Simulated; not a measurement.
V3Ge: biaxial strain +4.11 %, plane normal [001], relaxed out of plane

Take V$_{3}$Ge in the A15 (Cr3Si type) structure (space group Pm-3n, No. 223; a = 4.7045 Å) as the base. Axes: x, y, z lie along the cube axes.

Now apply this change: biaxial strain +4.11 %, plane normal [001], relaxed out of plane (Cartesian); in-plane vectors clamped, the third vector and the atoms free.

Level of theory: PBEsol/PAW, scalar-relativistic without spin-orbit coupling. Γ-centred 10×10×10 mesh, Fermi–Dirac width 0.05 eV.

```tsv
quantity	base	changed	shift
volume per atom	13.02 Å³	13.65 Å³	+0.63 Å³
space group	Pm-3n (No. 223)	P4_2/mmc (No. 131)	–
shortest interatomic distance	235.2 pm	227.5 pm	-7.7 pm
energy relative to the base (free energy F)	0 meV/atom	+39 meV/atom	+39 meV/atom
pressure (mean of the normal stresses, compression positive)	0.0 GPa	-8.1 GPa	-8.1 GPa
band gap	zero	zero	–
out-of-plane strain (rough)	–	-3.27 %	–
mean in-plane stress (compression positive) (rough)	–	-12.1 GPa	–
```

Final structure (turned so that z lies along the plane normal):

```xyz
8
Lattice="4.8979 0.0000 0.0000 0.0000 4.8979 0.0000 0.0000 0.0000 4.5506" Properties=species:S:1:pos:R:3 pbc="T T T"
V      2.4489     1.1705     0.0000
V      2.4489     3.7274     0.0000
V      1.2784     0.0000     2.2753
V      3.6194     0.0000     2.2753
V      0.0000     2.4489     1.1376
V      0.0000     2.4489     3.4129
Ge     2.4489     2.4489     2.2753
Ge     0.0000     0.0000     0.0000
```

Cost of the whole job for the changed cell (relaxation, final SCF and bands): around 110 core-seconds (rough).

Without a gap, meshes like the base's 10×10×10 leave anisotropic stresses uncertain by several tenths of a GPa, and small strain energies with them. No phonon test of stability was made. Seeded moments were not kept for the base. The final runs are not spin-polarised.
